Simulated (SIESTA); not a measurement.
Checking a run of SIESTA on SiO2 (P6_222, 9 atoms in the cell). The aim is a self-consistent single point with DFT, GGA PBEsol, numerical atomic orbitals TZP, PseudoDojo PBEsol standard norm-conserving potentials (rewritten from UPF to PSML).

Cell that was meant: a = 5.0130 Å, b = 5.0130 Å, c = 5.4700 Å, α = 90.00°, β = 90.00°, γ = 120.00°.

Part of the input:

```
XC.functional                GGA
XC.authors                   PBEsol
PAO.BasisSize                TZP
PAO.EnergyShift              0.2 Ry
MeshCutoff                   350 Ry
%block kgrid.MonkhorstPack
    6   0   0  0.0
```

Output (repeated stretches shortened):

```
reinit: Reading from file input.fdf

reinit: System Name: SiO2
reinit: System Label: siesta

   [... lines left out ...]

outcell: Cell vector modules (Ang)   :    5.013000    5.013000    5.470000
outcell: Cell angles (23,13,12) (deg):     90.0000     90.0000    120.0000
outcell: Cell volume (Ang**3)        :    119.0456
new_DM -- step:     1
Initializing Density Matrix...

Attempting to read DM from file... Failed...
DM filled with atomic data:

InitMesh: MESH = 50 x 50 x 64 = 160000
InitMesh: Mesh cutoff (required, used) =   350.000   366.594 Ry

stepf: Methfessel-Paxton step function
       Using Hermite-Gauss polynomials of order  0
        iscf     Eharris(eV)        E_KS(eV)     FreeEng(eV)     dDmax    Ef(eV) dHmax(eV)
   scf:    1    -3049.162805    -2960.685125    -2960.685125  1.056962  7.777692 11.565968
   scf:    2    -2973.313318    -2967.332417    -2967.332417  0.071202  7.213399  8.790451
   scf:    3    -2977.140618    -2974.913301    -2974.913301  0.205468  5.342583  1.449469
   scf:    4    -2975.155091    -2975.049601    -2975.049601  0.037389  4.852618  0.602206
   scf:    5    -2975.205235    -2975.150739    -2975.150739  0.014976  4.823526  0.164557
   scf:    6    -2975.158877    -2975.155381    -2975.155381  0.005708  4.791698  0.069531
   scf:    7    -2975.156725    -2975.156611    -2975.156611  0.001733  4.797931  0.021573
   scf:    8    -2975.156700    -2975.156672    -2975.156672  0.000750  4.795304  0.000245
   scf:    9    -2975.156672    -2975.156672    -2975.156672  0.000002  4.795335  0.000254
SCF Convergence by DM+H criterion
max |DM_out - DM_in|         :     0.0000024092
max |H_out - H_in|      (eV) :     0.0002537486
SCF cycle converged after 9 iterations

Using DM_out to compute the final energy and forces

siesta: E_KS(eV) =            -2975.1567

siesta: E_KS - E_eggbox =     -2975.1567

siesta: Atomic forces (eV/Ang):
     1   -0.000000   -0.000000   -0.000503
     2    0.000000   -0.000000    0.000911
     3    0.000000   -0.000000   -0.000407
     4    4.987013   -2.885320   -0.005701
     5    4.986966    2.885671    0.005850
     6    0.000345    5.768478   -0.000173
     7   -4.987013    2.885320   -0.005701
     8   -4.986966   -2.885671    0.005850
     9   -0.000345   -5.768478   -0.000173
   Tot   -0.000000   -0.000000   -0.000046
   [... lines left out ...]
siesta: FreeEng =     -2975.156672
   [... lines left out ...]
siesta:     0.000013    0.631483    0.000000
siesta:    -0.000000    0.000000    0.595091

siesta: Cell volume =        119.045596 Ang**3

siesta: Pressure (static):
siesta:                Solid            Molecule  Units
siesta:          -0.00674580         -0.00549599  Ry/Bohr**3
siesta:          -0.61937111         -0.50461824  eV/Ang**3
siesta:        -992.34191348       -808.48755157  kBar
```

Q: Is anything amiss in this input, and did it matter?

A: The run is not sound. The fault is an energy shift that confines the orbitals too tightly. A large shift gives short orbitals and a poorer basis. To fix it, use a small shift. The run converged in 9 iterations without an error; against the sound input the free energy rises by 7.92 eV/atom, the pressure goes from 3.08 to -99.23 GPa, the largest force goes from 0.429 to 5.768 eV/Å and the gap on the mesh goes from 5.757 to 6.686 eV.

An input that runs soundly differs in these lines (not the only fix; some lines may just follow from the change or write a value another way):
```diff
-PAO.EnergyShift              0.2 Ry
+PAO.EnergyShift              0.005 Ry
```

With that input, the run converged in 9 iterations: free energy E − TS -3046.4574 eV; top of the valence band (on the code's own zero) -8.19 eV; gap on the k-point mesh 5.76 eV; pressure 3.08 GPa; largest force (vector length) 0.429 eV/Å (DFT, GGA PBEsol, numerical atomic orbitals TZP, PseudoDojo PBEsol standard norm-conserving potentials (rewritten from UPF to PSML)).

On the sound input: the starting cell comes from a database of published, mostly measured structures (it also holds non-ambient and calculated ones), without a prior relaxation at this level. Values carry the incompleteness of an atom-centred basis. With a pressure of about 3 GPa the cell is away from its equilibrium volume at this level.
